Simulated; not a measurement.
The reference is Rh in the fcc (Cu type) structure (space group Fm-3m, No. 225; a = 3.832 Å; relaxed with 0.1 eV smearing). Axes: x, y, z lie along the cube axes.

All numbers come from plane-wave PAW DFT at the PBE level (unnamed code 420 eV), without spin-orbit coupling, earlier PAW set.

Now apply this change: the cell is compressed by 1.27 % along z with no lateral relaxation; the atoms relax in the strained cell.

Task: Predict the stress tensor and what it implies for the stiffness.

Result: Stress of the strained cell less that of the base (GPa, compression positive):
```
    2.4     0.0     0.0
    0.0     2.4     0.0
    0.0     0.0     5.4
```

Then −Δσ_ii/ε with ε = -0.0127 gives secant stiffness values (nonlinear terms included at this strain): C33 ≈ 423 GPa, C13 ≈ 189 GPa and C23 ≈ 189 GPa.

Stability against distortions was not tested. All final runs are without spin polarisation.
